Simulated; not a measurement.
```
CELL_PARAMETERS angstrom
     32.44268     0.00000    -0.11948
     16.22134    18.73079     1.49352
      0.00000     0.00000     2.86755
ATOMIC_POSITIONS crystal
  Nb 0.06623 0.12414 0.90489
  Nb 0.14827 0.12428 0.20298
  Nb 0.00290 0.00089 0.96315
  Nb 0.08732 0.99933 0.30478
  Nb 0.17036 0.99838 0.62317
  Nb 0.98299 0.12456 0.57178
  Nb 0.31041 0.12666 0.75706
  Nb 0.39213 0.12661 0.04955
  Nb 0.25208 0.99834 0.91553
  Nb 0.33280 0.00027 0.18662
  Nb 0.41421 0.00073 0.46969
  Nb 0.22968 0.12473 0.48596
  Nb 0.18480 0.37855 0.56806
  Nb 0.26678 0.37861 0.85916
  Nb 0.12635 0.25019 0.79083
  Nb 0.20666 0.25174 0.04179
  Nb 0.28787 0.25286 0.32129
  Nb 0.10297 0.37776 0.34944
  Nb 0.06062 0.63113 0.22061
  Nb 0.14477 0.63050 0.59533
  Nb 0.99695 0.50214 0.78113
  Nb 0.08403 0.50313 0.78418
  Nb 0.16395 0.50557 0.07703
  Nb 0.97422 0.63484 0.71468
  Nb 0.55959 0.12411 0.70981
  Nb 0.64431 0.12374 0.06999
  Nb 0.49626 0.00086 0.76796
  Nb 0.57950 0.00044 0.10145
  Nb 0.66370 0.00018 0.45147
  Nb 0.47517 0.12567 0.36808
  Nb 0.43569 0.37193 0.52105
  Nb 0.52044 0.37054 0.89069
  Nb 0.37090 0.25152 0.62018
  Nb 0.45510 0.24903 0.94890
  Nb 0.53998 0.24737 0.30126
  Nb 0.35085 0.37549 0.17798
  Nb 0.31502 0.62176 0.27911
  Nb 0.39855 0.61942 0.59538
  Nb 0.24749 0.50323 0.39340
  Nb 0.33262 0.49874 0.73196
  Nb 0.41775 0.49449 0.07717
  Nb 0.22990 0.62625 0.94058
  Nb 0.19160 0.87347 0.05250
  Nb 0.27463 0.87214 0.35129
  Nb 0.12682 0.75307 0.15157
  Nb 0.21166 0.74950 0.49462
  Nb 0.29572 0.74638 0.81336
  Nb 0.10740 0.87596 0.72386
  Nb 0.81416 0.12458 0.84477
  Nb 0.89879 0.12483 0.22147
  Nb 0.74834 0.00042 0.82803
  Nb 0.83325 0.00107 0.21983
  Nb 0.91819 0.00126 0.60286
  Nb 0.72925 0.12393 0.45294
  Nb 0.69105 0.37078 0.73362
  Nb 0.77527 0.37225 0.14322
  Nb 0.62478 0.24732 0.67899
  Nb 0.70990 0.24777 0.08282
  Nb 0.79473 0.24862 0.48478
  Nb 0.60576 0.36996 0.30345
  Nb 0.56555 0.62286 0.89110
  Nb 0.64721 0.62189 0.18348
  Nb 0.50189 0.49386 0.45179
  Nb 0.58829 0.49017 0.95753
  Nb 0.67013 0.49552 0.45667
  Nb 0.47848 0.62187 0.88805
  Nb 0.43614 0.87482 0.88174
  Nb 0.51789 0.87501 0.16520
  Nb 0.37771 0.74645 0.10436
  Nb 0.45953 0.74724 0.32297
  Nb 0.54095 0.74861 0.54420
  Nb 0.35583 0.87326 0.63075
  Nb 0.93998 0.37573 0.83513
  Nb 0.02154 0.37639 0.12826
  Nb 0.87902 0.24882 0.85613
  Nb 0.96232 0.24917 0.19728
  Nb 0.04460 0.24999 0.50750
  Nb 0.85835 0.37347 0.50635
  Nb 0.80931 0.62816 0.84172
  Nb 0.89238 0.62948 0.21576
  Nb 0.75320 0.49685 0.83083
  Nb 0.83418 0.50079 0.17076
  Nb 0.91529 0.50312 0.48897
  Nb 0.72832 0.62422 0.50179
  Nb 0.68348 0.87619 0.81675
  Nb 0.76777 0.87638 0.18798
  Nb 0.62252 0.74928 0.83747
  Nb 0.70415 0.75153 0.16634
  Nb 0.78724 0.75276 0.52941
  Nb 0.60017 0.87584 0.47557
  Nb 0.93772 0.87768 0.99369
  Nb 0.02252 0.87763 0.37148
  Nb 0.87146 0.75422 0.93888
  Nb 0.95674 0.75504 0.36903
  Nb 0.04207 0.75445 0.78188
  Nb 0.85260 0.87723 0.58984
```

Relaxed with PBE.

### Question
Which line defects does this cell hold, and where do they run?

### Answer
Nb (bcc), 1/2<111> screw dipole: two lines along the third cell vector, Burgers vector (0.00, 0.00, -2.87) Å and its opposite, glide plane {110}, near (x, y) = (9, 10) Å and (27, 11) Å.
